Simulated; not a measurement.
Structures of equal composition on the (100) surface of rock-salt TaC: Mg on all Ta sites of the second plane; Mg on all Ta sites of the top plane. The slabs share one bottom face, and each structure is named by its start. These are constructed structures in small cells; real faces may alloy, dewet or reconstruct in larger ones, and not all known structures of the face are among them. Slabs of six atomic planes, the Mg-bearing one included, Fermi-Dirac smearing of 0.1 eV. Bottom of the slabs: a bare face, its two planes held. Relaxed from the named starts with such symmetry as they have, on meshes of like density; energies extrapolated to zero smearing; no spin-orbit coupling, no U. Spin-polarised runs, if any, are marked in brackets, and their order is one that fits the cell; the others ran without spin.

Host crystal: rock-salt TaC, a metal or without a clear band gap (PBE).

Level of theory: PBE (plane waves to 420 eV, PAW).

Q: Rank these by energy per 1x1 cell (lowest first), as PBE gives it.

A: Mg on all Ta sites of the second plane (0.000 eV), Mg on all Ta sites of the top plane (0.330 eV)
